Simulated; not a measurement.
# CdS, point defects

The reference is an 8-atom supercell of CdS in the zinc blende structure (space group F-43m, No. 216; a = 5.9266 Å) at its relaxed geometry.

One neutral defect a cell, atoms relaxed at fixed cell.

Method: PBE, PAW, 420 eV (spin-orbit coupling left out).

```json
[
 {"case": "perfect supercell", "pressure": "0.0 GPa", "largest displacement of a host atom from its site in the perfect cell": "–"},
 {"case": "In on a Cd site", "pressure": "2.4 GPa", "largest displacement of a host atom from its site in the perfect cell": "0.03 Å"},
 {"case": "S on a Cd site (antisite)", "pressure": "[?]", "largest displacement of a host atom from its site in the perfect cell": "[?]"},
 {"case": "Cd vacancy", "pressure": "-0.7 GPa", "largest displacement of a host atom from its site in the perfect cell": "0.07 Å"}
]
```

Question: What belongs in the blanks?

Answer: 
- S on a Cd site (antisite), pressure: -0.4 GPa
- S on a Cd site (antisite), largest displacement of a host atom from its site in the perfect cell: 1.16 Å

CdS itself is non-magnetic; other spin states of the defect cells were not ruled out. Each defect was relaxed from one slightly rattled start, so the strongly distorted antisite may have other minima. In so small a cell the defect repeats every few ångströms: this is an ordered compound, not a dilute defect. A case with no gap was solved on a k-mesh chosen for an insulator, which is coarse for it. Starting moments died away, wholly or in part, for In on a Cd site and S on a Cd site (antisite); another magnetic solution may exist.
